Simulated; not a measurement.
Start of a relaxation of (Ge)7/(AlP)7 zinc blende (110) superlattice on Ge (the substrate's cell is 0.3 % off cubic on its mesh, so the two in-plane strains differ):

```xyz
28
Lattice="4.0776 0.0000 0.0000 0.0000 5.7506 0.0000 0.0000 0.0000 27.4905" Properties=species:S:1:pos:R:3 pbc="T T T"
Ge     0.0000     0.0000     0.0000
Ge     2.0388     1.4377     0.0000
Ge     2.0388     2.8753     2.0388
Ge     0.0000     4.3130     2.0388
Ge     0.0000     0.0000     4.0777
Ge     2.0388     1.4377     4.0777
Ge     2.0388     2.8753     6.1165
Ge     0.0000     4.3130     6.1165
Ge     0.0000     0.0000     8.1553
Ge     2.0388     1.4377     8.1553
Ge     2.0388     2.8753    10.1941
Ge     0.0000     4.3130    10.1941
Ge     0.0000     0.0000    12.2329
Ge     2.0388     1.4377    12.2329
Al     2.0388     2.8753    14.1966
P      0.0000     4.3130    14.1966
Al     0.0000     0.0000    16.0849
P      2.0388     1.4377    16.0849
Al     2.0388     2.8753    17.9733
P      0.0000     4.3130    17.9733
Al     0.0000     0.0000    19.8617
P      2.0388     1.4377    19.8617
Al     2.0388     2.8753    21.7501
P      0.0000     4.3130    21.7501
Al     0.0000     0.0000    23.6385
P      2.0388     1.4377    23.6385
Al     2.0388     2.8753    25.5269
P      0.0000     4.3130    25.5269
```

These are PBE (plane waves to 420 eV, PAW) values and carry that method's errors. Spin–orbit coupling is left out. Its k-point mesh 8×6×1, Fermi–Dirac width 0.01 eV.

Held fixed: cell quantities a, b, angles; free forces relaxed under 0.02 eV/Å.

Q: What does it relax into, and how much energy is released?

A: The energy falls by 0.180 eV, and the end has space group Pmm2, which the start had and the run cannot lower.

```xyz
28
Lattice="4.0776 0.0000 0.0000 0.0000 5.7506 0.0000 0.0000 0.0000 27.6199" Properties=species:S:1:pos:R:3 pbc="T T T"
Ge     0.0000    -0.0445     0.0517
Ge     2.0388     1.4118    -0.0133
Ge     2.0388     2.7530     2.0760
Ge     0.0000     4.1981     2.0582
Ge     0.0000    -0.1032     4.0987
Ge     2.0388     1.3346     4.1157
Ge     2.0388     2.7716     6.1453
Ge     0.0000     4.2093     6.1453
Ge     0.0000    -0.1032     8.1918
Ge     2.0388     1.3346     8.1748
Ge     2.0388     2.7530    10.2145
Ge     0.0000     4.1981    10.2323
Ge     0.0000    -0.0445    12.2388
Ge     2.0388     1.4118    12.3038
Al     2.0388     2.9835    14.2602
P      0.0000     4.3653    14.2539
Al     0.0000     0.1268    16.1421
P      2.0388     1.5068    16.1633
Al     2.0388     2.9850    18.0585
P      0.0000     4.3789    18.0421
Al     0.0000     0.1072    19.9552
P      2.0388     1.5017    19.9552
Al     2.0388     2.9850    21.8519
P      0.0000     4.3789    21.8683
Al     0.0000     0.1268    23.7683
P      2.0388     1.5068    23.7471
Al     2.0388     2.9835    25.6502
P      0.0000     4.3653    25.6565
```
